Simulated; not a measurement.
```
CELL_PARAMETERS angstrom
     -5.95411     5.95171     5.97500
      5.95058    -5.96299     5.98275
      5.96498     5.97386    -5.98629
ATOMIC_POSITIONS crystal
  Cd 0.00441 0.26021 0.75342
  In 0.00275 0.49596 0.50451
  In 0.00975 0.75583 0.25928
  Cd 0.24787 0.99011 0.73967
  In 0.01088 0.00882 0.00369
  Cd 0.25516 0.25505 0.50196
  In 0.24082 0.48967 0.23419
  In 0.48157 0.73280 0.74204
  Cd 0.25493 0.73994 0.99548
  In 0.49282 0.00617 0.49684
  In 0.50505 0.24941 0.25742
  In 0.73835 0.48885 0.73788
  Cd 0.49404 0.50260 0.99565
  Cd 0.75055 0.74597 0.50152
  In 0.75593 0.01573 0.26838
  In 0.75103 0.25879 0.99707
  P  0.25189 0.49852 0.00196
  P  0.24602 0.74931 0.75008
  P  0.24847 0.00470 0.49954
  S  0.50445 0.24899 0.00576
  P  0.25450 0.25161 0.25168
  P  0.50531 0.50205 0.75324
  S  0.49550 0.75062 0.49914
  S  0.74913 0.99959 0.99724
  P  0.49519 0.99374 0.24497
  P  0.74754 0.24489 0.74755
  P  0.75369 0.50161 0.49979
  S  0.99211 0.75059 0.99812
  S  0.75786 0.75961 0.25360
  S  0.99674 0.99771 0.75341
  P  0.00800 0.25120 0.50359
  P  0.99769 0.49934 0.25132
```

The mixing enthalpy is taken against the end members in the zinc blende type (which need not be the stable form of CdS), relaxed in the same cell and mesh.

Method: PBE (plane waves to 420 eV, PAW). Scalar-relativistic, without spin–orbit coupling; PBE gaps are too small against experiment. Its k-point mesh 3×3×3, Fermi–Dirac width 0.01 eV.

Question: Give the composition and order of this alloy cell, and its volume, bond lengths, mixing enthalpy and gap.

Answer: A 32-atom cell of (In,Cd)(P,S) started in the zinc blende structure, site fractions In 0.625, Cd 0.375, P 0.625, S 0.375, short-range order -0.07 among the nearest mixed sites of the first mixed sublattice (0 is random, a negative value favours unlike neighbours), space group P1 at the end.
| Quantity | Result |
|---|---|
| volume per atom | 26.55 Å³ |
| In–P bonds (within 1.22 times the sum of covalent radii) | 2.550 Å on average, from 2.474 to 2.615 (25) |
| Cd–P bonds (within 1.22 times the sum of covalent radii) | 2.547 Å on average, from 2.508 to 2.583 (15) |
| In–S bonds (within 1.22 times the sum of covalent radii) | 2.633 Å on average, from 2.506 to 2.730 (15) |
| Cd–S bonds (within 1.22 times the sum of covalent radii) | 2.672 Å on average, from 2.583 to 2.760 (9) |
| mixing enthalpy per site of the first mixed sublattice | 123 meV |
| departure of the mean lattice parameter from Vegard's line | +0.3 % |
| PBE gap over the mesh and listed points off it | 0.15 eV |
| gap bowing from this cell (PBE) | 2.2 eV |
